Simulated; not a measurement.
Start of a relaxation of (AlAs)1/(InAs)8 zinc blende (111) superlattice on InAs:

```yaml
crystal:
  lattice:
    - [4.37499, 0.00000, 0.00000]
    - [-2.18749, 3.78885, 0.00000]
    - [0.00000, 0.00000, 31.69156]
  atoms:
    - { symbol: Al, position: [0.00000, 0.00000, 0.00000] }
    - { symbol: As, position: [0.00000, 0.00000, 0.07384] }
    - { symbol: In, position: [0.33333, 0.66667, 0.10202] }
    - { symbol: As, position: [0.33333, 0.66667, 0.18654] }
    - { symbol: In, position: [0.66667, 0.33333, 0.21471] }
    - { symbol: As, position: [0.66667, 0.33333, 0.29923] }
    - { symbol: In, position: [0.00000, 0.00000, 0.32740] }
    - { symbol: As, position: [0.00000, 0.00000, 0.41192] }
    - { symbol: In, position: [0.33333, 0.66667, 0.44009] }
    - { symbol: As, position: [0.33333, 0.66667, 0.52461] }
    - { symbol: In, position: [0.66667, 0.33333, 0.55279] }
    - { symbol: As, position: [0.66667, 0.33333, 0.63731] }
    - { symbol: In, position: [0.00000, 0.00000, 0.66548] }
    - { symbol: As, position: [0.00000, 0.00000, 0.75000] }
    - { symbol: In, position: [0.33333, 0.66667, 0.77817] }
    - { symbol: As, position: [0.33333, 0.66667, 0.86269] }
    - { symbol: In, position: [0.66667, 0.33333, 0.89087] }
    - { symbol: As, position: [0.66667, 0.33333, 0.97539] }
```

Level of theory: PBE (plane waves to 420 eV, PAW). Scalar-relativistic, without spin–orbit coupling. Its k-point mesh 9×9×1, Fermi–Dirac width 0.01 eV.

Held fixed: cell quantities a, b, angles; free forces relaxed under 0.02 eV/Å.

Question: What does it relax into, and how much energy is released?

Answer: The energy falls by 0.084 eV, and the end has space group P3m1, which the start had and the run cannot lower.

```yaml
crystal:
  lattice:
    - [4.37499, 0.00000, 0.00000]
    - [-2.18749, 3.78885, 0.00000]
    - [0.00000, 0.00000, 31.75363]
  atoms:
    - { symbol: Al, position: [0.00000, 0.00000, 0.99698] }
    - { symbol: As, position: [0.00000, 0.00000, 0.07495] }
    - { symbol: In, position: [0.33333, 0.66667, 0.10312] }
    - { symbol: As, position: [0.33333, 0.66667, 0.18735] }
    - { symbol: In, position: [0.66667, 0.33333, 0.21543] }
    - { symbol: As, position: [0.66667, 0.33333, 0.29974] }
    - { symbol: In, position: [0.00000, 0.00000, 0.32787] }
    - { symbol: As, position: [0.00000, 0.00000, 0.41219] }
    - { symbol: In, position: [0.33333, 0.66667, 0.44035] }
    - { symbol: As, position: [0.33333, 0.66667, 0.52467] }
    - { symbol: In, position: [0.66667, 0.33333, 0.55285] }
    - { symbol: As, position: [0.66667, 0.33333, 0.63714] }
    - { symbol: In, position: [0.00000, 0.00000, 0.66535] }
    - { symbol: As, position: [0.00000, 0.00000, 0.74962] }
    - { symbol: In, position: [0.33333, 0.66667, 0.77783] }
    - { symbol: As, position: [0.33333, 0.66667, 0.86207] }
    - { symbol: In, position: [0.66667, 0.33333, 0.89039] }
    - { symbol: As, position: [0.66667, 0.33333, 0.97517] }
```
